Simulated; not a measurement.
Base system: InAs in the zinc blende structure (space group F-43m, No. 216; a = 6.187 Å). Axes: x, y, z lie along the cube axes.

All numbers come from an electronic-structure code, PBE, PAW, cutoff 420 eV, scalar-relativistic without spin-orbit coupling, earlier PAW set.

Base values:

- Pressure: 0.0 GPa
- Shortest interatomic distance: 2.679 Å

Modification: biaxial strain −0.84 %, plane normal [001], relaxed out of plane (Cartesian); in-plane vectors clamped, the third vector and the atoms free.

**Question.** Predict the new pressure, shortest interatomic distance and energy relative to the base.

**Answer.** The pressure (mean of the normal stresses, compression positive) goes from zero to 0.4 GPa; the shortest interatomic distance shrinks by 0.007 Å (2.679 Å → 2.672 Å); the energy increases by 0.9 meV/atom.

A case with no gap was solved on a k-mesh chosen for an insulator, which is coarse for it. Stability against distortions was not tested. The final runs are not spin-polarised.
